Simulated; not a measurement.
Start of a relaxation of rock-salt ZrN (0 0 1) on wurtzite AlN (1 0 0) (film strained to the substrate, started from cuts of the bulks and a machine-learned relaxation; slabs Al20N20 and N12Zr12, which can lie off the formulas), prepared with a machine-learned potential:

```
CELL_PARAMETERS angstrom
     10.03632     0.00000    -0.00311
      0.00000     3.13025     0.00082
      3.75628    -0.51552    23.74171
ATOMIC_POSITIONS crystal
  Al 0.21229 0.51535 0.09163
  Al 0.71008 0.51441 0.08599
  Al 0.47059 0.01098 0.06495
  Al 0.98628 0.01025 0.06052
  N  0.39696 0.51623 0.09725
  N  0.90074 0.51543 0.09237
  N  0.17413 0.00896 0.05266
  N  0.65588 0.00856 0.05043
  Al 0.16952 0.03445 0.20658
  Al 0.67129 0.03398 0.20389
  Al 0.43559 0.52864 0.17234
  Al 0.93337 0.52815 0.16982
  N  0.35950 0.03438 0.20762
  N  0.86017 0.03403 0.20610
  N  0.12351 0.52812 0.16786
  N  0.62705 0.52760 0.16492
  Al 0.12748 0.55353 0.32034
  Al 0.62925 0.55246 0.31796
  Al 0.39189 0.04663 0.28350
  Al 0.89175 0.04614 0.28276
  N  0.31702 0.55259 0.32094
  N  0.81781 0.55207 0.32066
  N  0.08136 0.04706 0.28234
  N  0.58307 0.04634 0.28017
  Al 0.08542 0.07349 0.43339
  Al 0.58940 0.06911 0.42967
  Al 0.34868 0.56333 0.39662
  Al 0.84933 0.56221 0.39716
  N  0.27411 0.06912 0.43519
  N  0.77622 0.06747 0.43598
  N  0.03926 0.56671 0.39674
  N  0.54007 0.56342 0.39403
  Al 0.05380 0.60782 0.54562
  Al 0.55157 0.58621 0.53630
  Al 0.30542 0.07309 0.51148
  Al 0.80300 0.07094 0.51473
  N  0.23630 0.57534 0.55039
  N  0.72535 0.57036 0.55029
  N  0.99766 0.09569 0.51147
  N  0.49510 0.07956 0.50517
  N  0.84484 0.46010 0.75023
  N  0.50827 0.46202 0.75147
  N  0.17990 0.46281 0.74626
  N  0.71002 0.95492 0.66428
  N  0.38038 0.95247 0.65648
  N  0.04425 0.93849 0.65087
  N  0.77772 0.49022 0.94062
  N  0.43791 0.49174 0.94978
  N  0.10773 0.49063 0.94259
  N  0.63771 0.97645 0.85490
  N  0.30742 0.97674 0.85435
  N  0.97702 0.97489 0.84686
  Zr 0.67214 0.96154 0.75713
  Zr 0.34342 0.96311 0.75210
  Zr 0.01399 0.96127 0.74980
  Zr 0.87113 0.44199 0.65816
  Zr 0.55534 0.45053 0.65622
  Zr 0.21933 0.45969 0.64797
  Zr 0.61656 0.99175 0.95005
  Zr 0.26475 0.99252 0.95411
  Zr 0.94116 0.99014 0.93926
  Zr 0.80900 0.47512 0.84649
  Zr 0.47099 0.47644 0.85360
  Zr 0.14615 0.47554 0.84686
```

These are PBE (plane waves to 420 eV, PAW) values and carry that method's errors. Spin–orbit coupling is left out; the runs are not spin-polarised. Its k-point mesh 3×8×1, Fermi–Dirac width 0.05 eV.

Held fixed: cell quantities a, b, gamma; free forces relaxed under 0.04 eV/Å.

### Question
What does it relax into, and how much energy is released?

### Answer
The energy falls by 0.743 eV, and the end has space group P1.

```
CELL_PARAMETERS angstrom
     10.03596    -0.00047     0.08555
     -0.00013     3.13009     0.03218
      3.96590    -0.27779    23.73108
ATOMIC_POSITIONS crystal
  Al 0.20553 0.52066 0.09091
  Al 0.70494 0.52033 0.08421
  Al 0.46269 0.02076 0.06148
  Al 0.98340 0.02183 0.05679
  N  0.39113 0.52098 0.09511
  N  0.89607 0.52186 0.09192
  N  0.17454 0.02014 0.05190
  N  0.64932 0.01971 0.04894
  Al 0.15673 0.02175 0.20558
  Al 0.65886 0.02159 0.20345
  Al 0.42520 0.52141 0.17008
  Al 0.92141 0.52172 0.16894
  N  0.34790 0.02177 0.20677
  N  0.84765 0.02203 0.20682
  N  0.11259 0.52135 0.16762
  N  0.61708 0.52113 0.16463
  Al 0.10984 0.52274 0.31995
  Al 0.61107 0.52247 0.31862
  Al 0.37589 0.02220 0.28270
  Al 0.87526 0.02227 0.28316
  N  0.30057 0.52257 0.32048
  N  0.80031 0.52259 0.32156
  N  0.06647 0.02233 0.28203
  N  0.56752 0.02208 0.28045
  Al 0.06122 0.02409 0.43363
  Al 0.56641 0.02333 0.43176
  Al 0.32748 0.52290 0.39674
  Al 0.82731 0.52282 0.39869
  N  0.25156 0.02321 0.43462
  N  0.75344 0.02302 0.43763
  N  0.01868 0.52357 0.39608
  N  0.51984 0.52292 0.39486
  Al 0.03060 0.52727 0.54523
  Al 0.51349 0.52495 0.54062
  Al 0.28086 0.02321 0.51122
  Al 0.77404 0.02271 0.51817
  N  0.21709 0.52327 0.55008
  N  0.68939 0.52238 0.55354
  N  0.97164 0.02613 0.51070
  N  0.47004 0.02424 0.50684
  N  0.87574 0.51272 0.75189
  N  0.53855 0.51262 0.75220
  N  0.21367 0.51271 0.74716
  N  0.74666 0.01153 0.66033
  N  0.41801 0.01173 0.64708
  N  0.08019 0.01301 0.65818
  N  0.79834 0.51411 0.94267
  N  0.45444 0.51409 0.95508
  N  0.13073 0.51467 0.94231
  N  0.66320 0.01339 0.85417
  N  0.33539 0.01360 0.85109
  N  0.00453 0.01332 0.84940
  Zr 0.70026 0.01209 0.75648
  Zr 0.37644 0.01292 0.74753
  Zr 0.04682 0.01236 0.75226
  Zr 0.90477 0.50832 0.66250
  Zr 0.59082 0.51281 0.65232
  Zr 0.24398 0.51413 0.64736
  Zr 0.63446 0.01493 0.95008
  Zr 0.28130 0.01544 0.95472
  Zr 0.95817 0.01250 0.93965
  Zr 0.83154 0.51322 0.84723
  Zr 0.49740 0.51357 0.85399
  Zr 0.17393 0.51329 0.84805
```
